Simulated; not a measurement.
Structures of equal composition on the (111) surface of fcc Au: a layer of Re in place of the second plane; a layer of Re in place of the third plane. The slabs share one bottom face, and each structure is named by its start. These are constructed structures in small cells; real faces may alloy, dewet or reconstruct in larger ones, and not all known structures of the face are among them. Slabs of about 12 Å with all that they carry, Fermi-Dirac smearing of 0.1 eV. Bottom of the slabs: a bare face, its two planes held. Relaxed from the named starts with such symmetry as they have, on meshes of like density; energies extrapolated to zero smearing; no spin-orbit coupling, no U. Spin-polarised runs, if any, are marked in brackets, and their order is one that fits the cell; the others ran without spin.

The numbers are results of PBE (plane waves to 420 eV, PAW), not measurements.

Q: Rank these by energy per 1x1 cell (lowest first), as PBE gives it.

A: a layer of Re in place of the third plane (0.000 eV), a layer of Re in place of the second plane (0.274 eV)
